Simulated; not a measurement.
NiAs-type NiAs, treated with LDA (plane waves, PAW).

Run with plane-wave cutoff 520 eV, 18×18×12 k mesh (along the axes of the cell as run), Fermi–Dirac smearing 0.05 eV, no spin polarisation, scalar-relativistic PAW data made under PBE.

Shape and atoms are relaxed at each volume.

Pressure at four volumes; x = ln(V/13.493 Å³). One pressure is withheld.

```json
[
 {"V (Å³/atom)": "12.953", "x": "-0.0408", "P (GPa)": "7.48"},
 {"V (Å³/atom)": "13.493", "x": "0.0000", "P (GPa)": "0.00"},
 {"V (Å³/atom)": "13.762", "x": "0.0197", "P (GPa)": "-3.13"},
 {"V (Å³/atom)": "14.032", "x": "0.0392", "P (GPa)": "?"}
]
```

Task: Pass a parabola P(x) through the three rows shown, estimate the bulk modulus and its pressure derivative near zero pressure, and predict the withheld pressure.

Result: Slopes between the rows: (0.00 − (7.48))/(0.0000 − (-0.0408)) = -183.33 and (-3.13 − (0.00))/(0.0197 − (0.0000)) = -158.88 GPa. Their difference over the span 0.0605 is c = 24.45/0.0605 = 404.1 GPa, so P(x) = 7.48 + (-183.33)(x − (-0.0408)) + 404.1 (x − (-0.0408))(x − (0.0000)). At the middle row B = −dP/dx = −[-183.33 + 404.1 × 0.0408] = 166.8 GPa, and B′ = dB/dP = 2c/B = 4.8. At x = 0.0392 the parabola gives -5.92 GPa; the run gives -5.92 GPa. The Birch–Murnaghan fit to the energies at all volumes has B0 = 166 GPa and B′ = 4.8.

The program is a first-principles code.
